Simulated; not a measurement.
Structure of amorphous Si$_{24}$O$_{48}$Al (periodic cell):

```yaml
crystal:
  lattice:
    - [10.31124, 0.00000, 0.00000]
    - [0.00000, 10.31124, 0.00000]
    - [0.00000, 0.00000, 10.31124]
  atoms:
    - { symbol: Si, position: [0.22891, 0.43329, 0.11938] }
    - { symbol: Si, position: [0.20862, 0.76878, 0.44988] }
    - { symbol: Si, position: [0.34505, 0.54283, 0.59549] }
    - { symbol: Si, position: [0.98589, 0.25213, 0.12349] }
    - { symbol: Si, position: [0.81536, 0.56096, 0.45431] }
    - { symbol: Si, position: [0.30256, 0.13328, 0.76999] }
    - { symbol: Si, position: [0.20546, 0.71733, 0.15875] }
    - { symbol: Si, position: [0.02493, 0.18565, 0.83364] }
    - { symbol: Si, position: [0.58848, 0.13728, 0.40170] }
    - { symbol: Si, position: [0.75435, 0.44912, 0.17354] }
    - { symbol: Si, position: [0.87969, 0.96237, 0.77896] }
    - { symbol: Si, position: [0.71796, 0.67905, 0.97435] }
    - { symbol: Si, position: [0.20726, 0.39725, 0.81654] }
    - { symbol: Si, position: [0.85839, 0.03558, 0.27996] }
    - { symbol: Si, position: [0.66388, 0.29123, 0.85002] }
    - { symbol: Si, position: [0.58914, 0.38977, 0.57008] }
    - { symbol: Si, position: [0.01375, 0.75169, 0.91814] }
    - { symbol: Si, position: [0.91109, 0.83630, 0.50269] }
    - { symbol: Si, position: [0.51016, 0.73778, 0.77185] }
    - { symbol: Si, position: [0.72635, 0.95276, 0.03656] }
    - { symbol: Si, position: [0.49135, 0.10362, 0.98260] }
    - { symbol: Si, position: [0.43216, 0.95197, 0.57202] }
    - { symbol: Si, position: [0.47993, 0.30466, 0.19404] }
    - { symbol: Si, position: [0.45356, 0.82545, 0.04720] }
    - { symbol: O, position: [0.72301, 0.09673, 0.32986] }
    - { symbol: O, position: [0.47474, 0.19505, 0.30819] }
    - { symbol: O, position: [0.93879, 0.51835, 0.54441] }
    - { symbol: O, position: [0.24324, 0.45445, 0.95944] }
    - { symbol: O, position: [0.63235, 0.80578, 0.05382] }
    - { symbol: O, position: [0.06330, 0.76747, 0.53364] }
    - { symbol: O, position: [0.95838, 0.15123, 0.24195] }
    - { symbol: O, position: [0.90036, 0.11937, 0.75944] }
    - { symbol: O, position: [0.64295, 0.08025, 0.05510] }
    - { symbol: O, position: [0.62357, 0.37014, 0.21198] }
    - { symbol: O, position: [0.31131, 0.87303, 0.50431] }
    - { symbol: O, position: [0.64884, 0.67948, 0.83064] }
    - { symbol: O, position: [0.51648, 0.85986, 0.67176] }
    - { symbol: O, position: [0.05785, 0.34097, 0.80909] }
    - { symbol: O, position: [0.53485, 0.00266, 0.46479] }
    - { symbol: O, position: [0.81893, 0.51869, 0.30054] }
    - { symbol: O, position: [0.12674, 0.31773, 0.15008] }
    - { symbol: O, position: [0.04080, 0.64417, 0.80722] }
    - { symbol: O, position: [0.21032, 0.49957, 0.68408] }
    - { symbol: O, position: [0.83521, 0.94354, 0.15002] }
    - { symbol: O, position: [0.36406, 0.41357, 0.20006] }
    - { symbol: O, position: [0.12059, 0.76944, 0.03535] }
    - { symbol: O, position: [0.92705, 0.94765, 0.39314] }
    - { symbol: O, position: [0.99693, 0.16905, 0.98861] }
    - { symbol: O, position: [0.69945, 0.55276, 0.06376] }
    - { symbol: O, position: [0.42653, 0.78046, 0.89887] }
    - { symbol: O, position: [0.00417, 0.89425, 0.84877] }
    - { symbol: O, position: [0.36531, 0.07811, 0.63715] }
    - { symbol: O, position: [0.27105, 0.62423, 0.48058] }
    - { symbol: O, position: [0.61677, 0.38130, 0.72390] }
    - { symbol: O, position: [0.86973, 0.71651, 0.98098] }
    - { symbol: O, position: [0.36444, 0.73231, 0.13769] }
    - { symbol: O, position: [0.16785, 0.56617, 0.17813] }
    - { symbol: O, position: [0.67736, 0.50684, 0.51010] }
    - { symbol: O, position: [0.76078, 0.93839, 0.88206] }
    - { symbol: O, position: [0.35844, 0.06342, 0.89604] }
    - { symbol: O, position: [0.14619, 0.10645, 0.77155] }
    - { symbol: O, position: [0.43470, 0.42743, 0.53887] }
    - { symbol: O, position: [0.31587, 0.29256, 0.77331] }
    - { symbol: O, position: [0.81462, 0.72184, 0.45439] }
    - { symbol: O, position: [0.44865, 0.23831, 0.05649] }
    - { symbol: O, position: [0.56529, 0.16495, 0.84408] }
    - { symbol: O, position: [0.43199, 0.62374, 0.69743] }
    - { symbol: O, position: [0.85429, 0.89483, 0.63830] }
    - { symbol: O, position: [0.62363, 0.24921, 0.50746] }
    - { symbol: O, position: [0.17280, 0.78949, 0.29764] }
    - { symbol: O, position: [0.44194, 0.97316, 0.08519] }
    - { symbol: O, position: [0.86925, 0.35882, 0.11277] }
    - { symbol: Al, position: [0.04980, 0.59693, 0.64541] }
```

These are PBE, scalar-relativistic without spin-orbit coupling (plane waves to 420 eV, PAW) values and carry that method's errors. Neutral PBE cell, which sets geometry, pressure and energy: sampling: a 2×2×2 Γ-centred mesh; Fermi-Dirac width 0.01 eV; collinear spin, started from moments on atoms. The usual formal charges leave 3 electrons over, so the level spacing at the Fermi energy parts defect or band states and needn't be the band gap.

Preparation: random packing, a CHGNet melt and quench, and a DFT relaxation. O atoms were pushed apart under 1.9 Å during the dynamics, to hinder bonds among them. The hot cell started wider than the set density and was brought back towards it in steps. It is the lowest in DFT energy of 2 quenches. It is a model cell: composition and starting density were chosen by hand, and all elements were melted together. No dispersion term was used. Its density was set to 2.225 g/cm³. The simulated quench (nominally 400 K/ps over its main leg) is rapid and tends to freeze in more defects than a deposited or slowly cooled glass has. A cell of this size samples the disorder only roughly. The volume was held where the preparation left it.

### Question
Give the pressure, the energy against reference phases and the spacing of the highest filled and lowest empty levels.

### Answer

The pressure on a 2×2×2 Γ-centred mesh is -0.01 GPa. The largest force and stress component on that mesh (the relaxation ran on the zone centre alone) is 0.13 eV/Å and 1.8 GPa and the energy relative to alpha cristobalite + corundum + silicon (lowest mix at this level among the phases computed, not always the ambient ones) comes out as 0.164 eV/atom. The level spacing at the Fermi energy on a 2×2×2 Γ-centred mesh (PBE) comes out as within the smearing (under twice its width) and the net moment is 0.00 μB.

### Question
At PBE and the zone centre, how localised are the states just below and above the Fermi level (participation number: the atoms over which a state spreads)?

### Answer
The highest filled state is spread over 33.0 atoms' worth, largest on Al73, with weights by element (charge in smoothed Voronoi cells) O 0.64, Si 0.25, Al 0.11. The lowest empty state is spread over 43.0 atoms' worth, largest on Al73, with weights by element (charge in smoothed Voronoi cells) O 0.66, Si 0.26, Al 0.08.

The spare electrons fill defect levels or the bottom of the conduction band, and the levels at the Fermi energy are partly filled.

Bonds are counted up to Si-Si 2.60 Å, Si-O 2.00 Å, Si-Al 2.55 Å, O-O 1.58 Å, O-Al 2.24 Å, Al-Al 2.66 Å. Two cations that share two anions don't count as bonded, nor two that share one unless they lie closer than Si-Si 2.38 Å, Si-Al 2.48 Å, Al-Al 2.59 Å.

A PBE run at the zone centre alone, started with 1 μB on atoms that lack a bond or may hold spare charge kept moments and lay lower, so the cell was relaxed again with them.
